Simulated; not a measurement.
System: ZnCl2 (I-42d, No. 122). Method: PBE-D4 (plane waves, PAW).

Run with plane-wave cutoff 500 eV, scalar-relativistic PAW data made under PBE.

Computed at the level's own relaxed cell.

Problem. What does this level give for the volume per atom, equilibrium lattice constant a and c axis length?

Solution. 
- volume per atom: 24.70 Å³/atom
- equilibrium lattice constant a: 5.356 Å
- c axis length: 10.333 Å

Static lattice: no zero-point or thermal effects.

It cost around 40 core-seconds (rough) of CPU time.

The program is a code for electronic structure.
